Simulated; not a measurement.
# Phonons of HfO₂ (fluorite, Fm-3m) at temperature

Method: the stochastic self-consistent harmonic approximation in a 2×2×2 supercell, PBEsol functional, plane-wave PAW. The cell was generated from a structure type, relaxed within its symmetry, and need not be the phase found at ambient conditions. Spin-orbit coupling is not included. The cell is strained by 2.0 % in length from its relaxed static size. Melting and transitions to other phases are not modelled. Frequencies in cm⁻¹ at q = (0.00, 0.00, 0.50) (fractions of the primitive reciprocal vectors), each column in ascending order, rows equal in every column written once; i marks an imaginary mode. The auxiliary (Gaussian) frequencies are positive by construction; the free-energy Hessian decides stability.

| harmonic | Gaussian 1000 K | Hessian 1000 K | Gaussian 2000 K | Hessian 2000 K | Gaussian 2800 K | Hessian 2800 K |
|---|---|---|---|---|---|---|
| 65 | 99 | 86 | 104 | 88 | 107 | 90 |
| 157 | 199 | 177 | 208 | 178 | 214 | 181 |
| 357 | 403 | 360 | 422 | 363 | 431 | 361 |
| 464 | 479 | 429 | 486 | 428 | 492 | 425 |
| 468 | 479 | 429 | 488 | 428 | 493 | 425 |
| 468 | 482 | 457 | 488 | 450 | 493 | 449 |
| 544 | 565 | 500 | 575 | 497 | 582 | 493 |

```json
{
  "pressure at 1000 K in this cell": "-5.13 ± 0.11 GPa",
  "pressure at 2000 K in this cell": "0.01 ± 0.23 GPa",
  "pressure at 2800 K in this cell": "3.96 ± 0.22 GPa",
  "static_pressure": "-13.86 GPa"
}
```

Over all wave vectors of the supercell the softest harmonic mode is 251i cm⁻¹ at q = (0.00, 0.50, 0.50); the softest of the Hessian is 125i cm⁻¹ at q = (0.00, 0.50, 0.50) at 1000 K (error 2; the run's verdict: unstable), 121i cm⁻¹ at q = (0.00, 0.50, 0.50) at 2000 K (error 14; the run's verdict: unstable), 115i cm⁻¹ at q = (0.00, 0.50, 0.50) at 2800 K (error 9; the run's verdict: unstable).
